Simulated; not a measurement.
**How the band gap of InGaN2 (P3m1, No. 156, 4 atoms in the cell; start mp-1223660) moves with the method**

No measured value is used here.

| level (code) | value (eV) | cell (Å³/atom) |
|---|---|---|
| LDA | 0.46 | 13.01 |
| PBEsol+SOC | 0.31 (direct) | 13.39 |
| r²SCAN+SOC | 0.68 (direct) | 13.39 |
| dielectric-dependent PBEsol hybrid | 1.06 | 13.39 |
| HSE06+SOC | 1.41 (direct) | 13.39 |
| PBE0 | 2.04 | 13.39 |
| r²SCAN0 | 2.28 | 13.39 |

Computed values are for a static lattice. Levels without +SOC have no spin–orbit coupling; where heavier elements are present it shifts gaps, mostly down, and can invert bands.  The dielectric-dependent PBEsol hybrid took an exact-exchange fraction of 0.119 (1/ε∞ as computed). Dielectric-dependent PBEsol hybrid, HSE06+SOC, PBE0, r²SCAN0: the gap is read on the k mesh or supercell of the run alone and can be too large. Values are at the PBEsol cell; LDA at the level's own relaxed cell. Cutoffs and k meshes differ between the levels. The program's density-functional and Hartree–Fock values are scalar-relativistic unless marked +SOC, with PAW data made under PBE.

A start named mp-… is a Materials Project structure, which need not be a measured phase.

The program is a quantum-chemistry and plane-wave code.
